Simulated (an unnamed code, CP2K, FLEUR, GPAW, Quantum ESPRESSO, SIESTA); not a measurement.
## One structure in several programs: a sheet of TiS2 (3 atoms in the cell)

Self-consistent single point.

```
CELL_PARAMETERS angstrom
      3.42375     0.00000     0.00000
     -1.71187     2.96505     0.00000
      0.00000     0.00000    16.78371
ATOMIC_POSITIONS crystal
  Ti 0.99754 0.99573 0.50225
  S  0.33380 0.66061 0.58227
  S  0.66866 0.34366 0.41548
```

All programs got the same cell, k-point mesh and kind of occupations (in the unnamed code's words: kpoints.mp_grid.grid = 8 8 1; scf.occupations.method = gaussian; scf.occupations.width = 0.136 eV); potentials, basis and cutoffs are each program's usual ones.

| code | model | largest force (eV/Å) | k-points | cutoff |
|---|---|---|---|---|
| GPAW | PBE, GPAW PAW datasets PBE (gpaw-data 1.0.1) | 0.779 | 34 | 850 eV |
| unnamed code | PBE, default PAW files | 0.771 | 34 | 420 eV |
| SIESTA | GGA PBE, numerical atomic orbitals DZP, PseudoDojo PBE standard norm-conserving potentials (rewritten from UPF to PSML) | 0.747 | 37 | grid 350 Ry |
| CP2K | PBE, GPW, DZVP-MOLOPT-SR-GTH basis, GTH-PBE potentials (GTH_POTENTIALS) | 0.789 | 34 | grid 600 Ry |
| FLEUR | PBE, all-electron FLAPW (FLEUR, film geometry), scalar-relativistic valence | 0.782 | 34 | Kmax 4.1 1/bohr |
| Quantum ESPRESSO | PBE, PseudoDojo standard norm-conserving (PBE) pseudopotentials | 0.775 | 34 | 85 Ry |

Size of the force on each atom (eV/Å):

```
code                Ti1     S2     S3
----------------  -----  -----  -----
GPAW              0.779  0.670  0.204
unnamed           0.771  0.630  0.226
SIESTA            0.747  0.664  0.185
CP2K              0.789  0.636  0.236
FLEUR             0.782  0.596  0.269
Quantum ESPRESSO  0.775  0.630  0.230
```

The spread over the programs that give each value: largest force within 0.042 eV/Å.

The starting cell was generated: these elements placed on a structure prototype, without a prior relaxation; it need not be a known phase or ordering of this composition. Its atoms were displaced at random. On the unnamed code's run: Spin polarisation is off, so a magnetic state, if there is one, cannot be reached.

Why do the programs differ, and what cannot be compared?

Differences of this kind can come from the potentials, where these differ, and from what each basis and cutoff leave unconverged. The zero of total energies and Fermi levels follows the potentials and each program's conventions, so they are not compared here. SIESTA and CP2K use small atom-centred bases, whose incompleteness enters pressures, forces and empty levels differently from a plane-wave cutoff. FLEUR treats all electrons, but the usual bases taken here (sphere radii, linearisation, local orbitals, empty states) were not tested for convergence, so the values are no reference for the others. The programs reduce the same mesh by symmetry to different extents, which changes the work and not the result.

Left out of this page: ABINIT (stopped by limits of time or memory).

The unnamed code is a program for electronic structure.

Keys are those of the unnamed code.
